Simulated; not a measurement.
A computed series for CdTe: response to strain

Take CdTe in the zinc blende structure (space group F-43m, No. 216; a = 6.4887 Å) as the base. Axes: x, y, z lie along the cube axes.

Strains are applied to the cell and any free atomic positions relax; under biaxial strain the out-of-plane vector relaxes too.

Computed with PBEsol (PAW; 420 eV plane waves; spin-orbit coupling left out).

| biaxial strain, plane normal [111], relaxed out of plane (%) | out-of-plane strain (%) |
|---|---|
| -2.5 | 2.14 |
| -2.08 | 1.77 |
| -1.67 | 1.42 |
| -1.25 | 1.06 |
| -0.83 | 0.70 |
| -0.42 | ? |
| 0 | 0.00 |

Q: Fit ε⊥ = −νε + γε² (strains in %) to the rows shown and predict the withheld row.

A: Least squares on the printed values gives ν = 0.84 (the biaxial Poisson response) and γ = 0.007 (largest residual 0.00 %); this predicts 0.35 %, and the run gives 0.36 %, in agreement.

No phonon test of stability was made.
